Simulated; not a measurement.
System: interstitial B in 3C silicon carbide (charge state +1). The step: several atoms move together, B the farthest; the atom moves 1.27 Å along (-0.14, -0.14, 0.21) of the unit cell; at the end the B atom holds a host C site and a host atom stands off its site; the moving atom starts with neighbours 3 C at 1.70; 3 Si at 2.00 Å and ends with C at 1.36; 2 Si at 1.90 Å. DFT values are from the program (plane-wave PAW, 420 eV unless said) in a cell of 64 host sites, spin-restricted, static, with no finite-size correction. The charge state is imposed; whether it is stable for some Fermi level was not computed. Sites that were not tried may lie lower. For the PBE band: the saddle point's order was not checked, and it lies on a symmetry element of the cell, where a band can be held.

```
Level                                                                           Forward barrier (eV)  Cost of the band or of the saddle's single point
------------------------------------------------------------------------------  --------------------  ------------------------------------------------
PBE, a 2×2×2 k-point mesh shifted by half a step, band relaxed                                  1.02                    around 70 core-minutes (rough)
PBE, a 3×3×3 k-point mesh shifted by half a step, same geometries                               1.01                          roughly 2.2 core-minutes
r2SCAN at 500 eV, a 2×2×2 k-point mesh shifted by half a step, same geometries                   [?]            about 80 core-seconds (a rough figure)
```

Some entries are withheld; supply them.


- r2SCAN at 500 eV, a 2×2×2 k-point mesh shifted by half a step, same geometries, Forward barrier (eV): 0.89

The program is a code for electronic structure.
